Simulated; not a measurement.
## Na2Te: stress against strain

Na2Te (antifluorite, Fm-3m, 31.705 Å³/atom and stress up to 0.01 GPa in the relaxed cell, cube axes along x, y and z) under a strain ε along a cube axis (axis z), the other axes held. PBEsol in a plane-wave DFT program (PAW, default set), 420 eV, 8×8×8 Γ-centred mesh, Fermi-Dirac smearing 0.05 eV; ions are relaxed, or left where forces stay under 0.02 eV/Å, within the symmetry of each cell. Stress is positive for a compressed cell.

Here s stands for strain and y for stress zz.

| strain (%) | stress zz (GPa) |
|---|---|
| -1.50 | 0.53 |
| -1.00 | 0.35 |
| -0.50 | 0.18 |
| 0.00 | 0.01 |
| 0.50 | -0.16 |
| 1.00 | -0.33 |
| 1.50 | -0.50 |
| 3.00 | ? |

Taking a straight line for y over the 7 complete rows: Means: s 0, y 0.011. About the means, the sum of products is -2.3950 and the sum of squares of s is 7.0000; the slope is their ratio. Least squares gives y = 0.011 - 0.3421·s. Residuals (row less fit): 0.006, -0.003, -0.002, -0.001, 0.000, 0.001, 0.002; standard error 0.003 (degrees of freedom: 5). The slope gives the elastic constant C11 = 34.2 ± 0.1 GPa (± standard error of the fit, which holds the terms cut off).

**Question.** What does the fit predict for y at s = 3.00, and how far is the calculated value from it?

**Answer.** y = 0.011 - 0.3421 × 3.0 = -1.015 GPa. The calculation gives -0.98 GPa, 0.035 GPa above the prediction (2.3 % of the range of y in the table). The row lies outside the fitted rows, so this is an extrapolation. The scatter of the fitted rows lies at the last printed digit.

A polynomial of degree 2 through the 12 other runs of the series gives -0.98 there, so most of the miss is curvature that the fit leaves out. The start is a measured cell from the literature; how it stands against other phases or cation orders wasn't checked. Spin-orbit coupling is left out, which can shift these values for the heavy elements here. Rows are the converged runs of the series near zero and its far end, less any whose ions stayed unrelaxed beside relaxed ones; series whose fitted rows scatter by over a few per cent of the range, as at a crossing or softening among them, aren't shown in this form. Most that stay on the fit to the last digits aren't either.
